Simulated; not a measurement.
Start of a relaxation of Bi2(Te,Se)3 alloy cell Bi8Se11Te (tetradymite start):

```xyz
20
Lattice="8.4017 0.0000 0.0000 -4.2008 7.2761 0.0000 0.0000 -2.4254 9.6806" Properties=species:S:1:pos:R:3 pbc="T T T"
Bi     0.0000     2.4253     1.9361
Bi    -2.1004     6.0634     1.9361
Bi     4.2008     2.4253     1.9361
Bi     2.1004     6.0634     1.9361
Bi     0.0000     2.4253     7.7444
Bi     2.1004    -1.2127     7.7444
Bi     4.2008     2.4253     7.7444
Bi     6.3012    -1.2127     7.7444
Se     4.2008     4.8507     9.6806
Se     6.3013     3.6380     0.0000
Se     4.2008     0.0000     0.0000
Se     2.1004     3.6380     0.0000
Se     0.0000     0.0000     6.1278
Se    -2.1004     3.6380     6.1278
Se     4.2008     0.0000     6.1278
Se     2.1004     3.6380     6.1278
Se     0.0000     4.8507     3.5528
Te     2.1004     1.2127     3.5528
Se     4.2008     4.8507     3.5528
Se     6.3013     1.2127     3.5528
```

Calculation: PBE+D3(BJ) (plane waves to 420 eV, PAW). Scalar-relativistic, without spin–orbit coupling. Its k-point mesh 3×3×3, Fermi–Dirac width 0.01 eV.

Held fixed: nothing of the cell; free forces relaxed under 0.03 eV/Å.

Question: What does it relax into, and how much energy is released?

Answer: The energy falls by 0.302 eV, and the end has space group Cm, which the start had and the run cannot lower.

```xyz
20
Lattice="8.3222 0.0000 0.0000 -4.1611 7.2067 0.0013 0.0000 -2.4005 9.5680" Properties=species:S:1:pos:R:3 pbc="T T T"
Bi    -0.0255     2.4197     1.8919
Bi    -2.0805     5.9716     1.9039
Bi     4.1866     2.4197     1.8919
Bi     2.0805     6.0022     1.9148
Bi    -0.0034     2.4099     7.6354
Bi     2.0805    -1.2061     7.6454
Bi     4.1645     2.4099     7.6354
Bi     6.2416    -1.2030     7.6710
Se     4.1670     4.7984     9.5659
Se     6.2416     3.6143    -0.0502
Se     4.1552    -0.0077    -0.0034
Se     2.0805     3.6084    -0.0166
Se    -0.0155    -0.0129     6.0848
Se    -2.0805     3.6125     6.0610
Se     4.1766    -0.0129     6.0848
Se     2.0805     3.6297     6.0780
Se    -0.0024     4.7973     3.4814
Te     2.0805     1.2048     3.6942
Se     4.1635     4.7973     3.4814
Se     6.2416     1.2088     3.4733
```
